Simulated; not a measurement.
Input:

```
CELL_PARAMETERS angstrom
      1.58770     0.91666     6.19462
     -1.58770     0.91666     6.19462
      0.00000    -1.83332     6.19462
ATOMIC_POSITIONS crystal
  S  0.33307 0.33307 0.33307
  Mo 0.75008 0.75008 0.75008
  S  0.50038 0.50038 0.50038
```

No spin polarisation.

Level of theory: r2SCAN+rVV10/PAW, spin-orbit coupling left out, earlier PAW set. Γ-centred 12×12×12 mesh, Fermi–Dirac width 0.05 eV.

### Question
What is the computed band gap?

### Answer
1.02 eV.

### Question
Estimate the gap character (in this cell's own zone, which can be folded).

### Answer
Indirect, T → k = (0.167, -1/2, -0.167) in the run's primitive reciprocal basis.

Whether these cells are dynamically stable was not tested. The cell was made from MoS2 in the 2H-MoS2 type structure (space group P6_3/mmc, No. 194; layered, stacked along the Cartesian z axis) by this change: the layers are restacked (one layer a cell, next layer shifted by a/√3 one way, start R3m; a/√3 is a third of the long diagonal of a hexagonal layer's cell, and shifts in brackets are in units of the in-plane vectors) and relaxed.
